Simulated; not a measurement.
Antifluorite Li₂Te, treated with HSE06-D3(BJ) (plane waves, PAW).

Run with plane-wave cutoff 460 eV, 8×8×8 k mesh, Fermi–Dirac smearing 0.01 eV, scalar-relativistic PAW data made under PBE.

The volume scan:

```tsv
V (Å³/atom)	E − E_lowest (meV/atom)	P (GPa)
19.608	5.91	1.893
20.169	1.21	0.816
20.640	0.00	0.015
21.156	1.22	-0.764
21.672	4.81	-1.452
```

### Question
Estimate the bulk modulus from the pressures at 20.169 and 21.156 Å³/atom, and compare it with a fit to all energies.

### Answer
B = −V dP/dV. Between V = 20.169 and 21.156 Å³/atom, dP/dV = (-0.764 − (0.816))/(21.156 − 20.169) = -1.60 GPa per Å³/atom; at the midpoint 20.663 Å³/atom this gives B ≈ 33.1 GPa. The third-order Birch–Murnaghan fit gives V0 = 20.651 Å³/atom, B0 = 33.0 GPa, B′ = 3.9, which lies within 1 % of that estimate.

Measured, for comparison: equilibrium volume per atom 23.06 Å³/atom (temperature not stated, no zero-point or thermal correction; as tabulated in Syrotyuk et al. (2015), arXiv:1510.06546). Computed (rounded) less measured: equilibrium volume per atom -10.5 %.

Spin–orbit coupling is not included.
